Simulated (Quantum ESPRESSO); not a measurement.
**Short convergence ladders for HfPd2 (I4mm, 3 atoms in the cell)**

```yaml
crystal:
  lattice:
    - [-1.69453, 1.69453, 4.34401]
    - [1.69453, -1.69453, 4.34401]
    - [1.69453, 1.69453, -4.34401]
  atoms:
    - { symbol: Hf, position: [0.00575, 0.00575, 0.00000] }
    - { symbol: Pd, position: [0.33903, 0.33903, 0.00000] }
    - { symbol: Pd, position: [0.66097, 0.66097, 0.00000] }
```

Base method: PBEsol, GBRV 1.5 ultrasoft (PBESOL) pseudopotentials (plane waves; Quantum ESPRESSO).

Base settings: ecutwfc = 40 Ry; ecutrho = 320 Ry; occupations = smearing; smearing = fermi-dirac; degauss = 0.0073499 Ry; potentials = {Hf: hf_pbesol_v1.uspp.F.UPF, Pd: pd_pbesol_v1.4.uspp.F.UPF}; K_POINTS = automatic 5 5 5 0 0 0; conv_thr = 1e-10 Ry.

The count of work is k-points × plane waves × bands × iterations; it is no time. Core times come from one kind of shared machine, to one figure; runs under 30 s give none.

**The plane-wave cutoff**

Moved along: ecutrho.

The second cell is the first with its lattice scaled by 0.98.

The mesh stays at the base's, so the ladder's end is converged at best in this setting alone.

Only quantities that move along the ladder and can be compared are tabulated.

```tsv
ecutwfc	free energy less the last step's (meV/atom)	energy of the compressed cell less the first (meV/atom)	pressure (GPa)	largest difference of a force vector from the last step's (eV/Å)	count of work / last	core time / last (rough)
14 Ry	60170.97	-388.85	-1478.88	0.496	0.061	–
18 Ry	18906.96	138.36	-657.79	0.426	0.12	–
22 Ry	5406.82	-7.20	-256.48	0.172	0.13	–
28 Ry	620.33	18.13	-46.15	0.018	0.16	–
36 Ry	29.70	26.84	-2.90	0.005	0.23	0.2
40 Ry	18.38	26.60	-1.79	0.002	0.27	0.2
48 Ry	8.89	26.50	-1.70	0.000	0.36	0.4
60 Ry	5.96	26.52	-1.52	0.000	0.50	0.5
96 Ry	0.00	26.53	-1.55	0.000	1.0	1
```

Coarsest ecutwfc that holds the pressure within 0.5 GPa of the last step, with all finer ones: 40 Ry, at 0.27 of the last step's count of work and about 0.2 of the last step's time; the step before is off by 1.3 GPa.

Coarsest ecutwfc that holds the energy of the compressed cell less the first within 0.5 meV/atom of the last step, with all finer ones: 36 Ry, at 0.23 of the last step's count of work and about 0.2 of the last step's time; the step before is off by 8.4 meV/atom.

Coarsest ecutwfc that holds the free energy within 5 meV/atom: not settled: the last two steps still differ by 6.0 meV/atom, over half the tolerance, so the ladder does not show it.

At the lowest cutoff the pressure lies 1480 GPa under the last step's, the usual sign of Pulay stress in an incomplete plane-wave basis.

**The cutoff for other potential files**

Level: DFT, PBEsol, plane waves, SSSP 1.1.2 efficiency (PBE) pseudopotentials.

In this ladder: ecutrho = default; pseudopotentials = {Hf: Hf-sp.oncvpsp.upf, Pd: Pd_ONCV_PBE-1.0.oncvpsp.upf}; input_dft = pbesol.

The second cell is the first with its lattice scaled by 0.98.

The mesh stays at the base's, so the ladder's end is converged at best in this setting alone.

Only quantities that move along the ladder and can be compared are tabulated.

```csv
ecutwfc,free energy less the last step's (meV/atom),energy of the compressed cell less the first (meV/atom),pressure (GPa),largest difference of a force vector from the last step's (eV/Å),count of work / last,core time / last (rough)
27 Ry,4734.98,18.98,-206.09,0.097,0.10,–
33 Ry,940.36,36.78,-60.01,0.046,0.15,–
42 Ry,49.10,28.32,-5.61,0.003,0.21,–
51 Ry,9.70,28.60,-1.34,0.000,0.28,0.3
60 Ry,5.91,28.61,-1.23,0.000,0.35,0.3
90 Ry,0.80,28.57,-1.22,0.000,0.65,0.4
120 Ry,0.00,28.55,-1.16,0.000,1.0,1
```

Coarsest ecutwfc that holds the pressure within 1 GPa of the last step, with all finer ones: 51 Ry, at 0.28 of the last step's count of work and about 0.3 of the last step's time; the step before is off by 4.5 GPa.

Coarsest ecutwfc that holds the free energy within 5 meV/atom of the last step, with all finer ones: 90 Ry, at about 0.4 of the last step's time; the step before is off by 5.9 meV/atom.

Coarsest ecutwfc that holds the energy of the compressed cell less the first within 2 meV/atom of the last step, with all finer ones: 42 Ry, at 0.21 of the last step's count of work; the step before is off by 8.2 meV/atom.

The energy difference between the two cells stays within 1 meV/atom of the last step's from 42 Ry on, the total only from 90 Ry on: much of the error is common to both cells and cancels.

At the lowest cutoff the pressure lies 205 GPa under the last step's, the usual sign of Pulay stress in an incomplete plane-wave basis.

**The relaxed cell against the cutoff**

On HfPd2 (I4/mmm, 3 atoms in the cell): atoms on their sites.

In this ladder: calculation = vc-relax; tprnfor = default; tstress = default. Moved along: ecutrho.

The mesh stays at the base's, so the ladder's end is converged at best in this setting alone.

Only quantities that move along the ladder and can be compared are tabulated.

```csv
ecutwfc,relaxed volume (Å³/atom),relaxation steps,core time / last (rough)
20 Ry,11.653,4,0.2
24 Ry,13.409,5,0.2
28 Ry,14.880,5,0.3
34 Ry,16.204,6,0.3
40 Ry,16.441,4,0.3
60 Ry,16.465,4,0.6
80 Ry,16.471,4,1
```

Coarsest ecutwfc that holds the relaxed volume within 0.033 Å³/atom of the last step, with all finer ones: 40 Ry, at about 0.3 of the last step's time; the step before is off by 0.27 Å³/atom.

At the lowest cutoff the cell relaxes to a volume 29 % smaller than at the highest.

On the base run: the starting cell comes from a database of computed structures (which also holds hypothetical and non-ambient phases and stackings), without a prior relaxation at this level. Its lattice was rescaled by up to half a per cent. One atom was moved a little off its site on purpose. Spin polarisation is off. Without a gap this mesh is coarse (it stands for a supercell whose shortest vector is 17 Å).
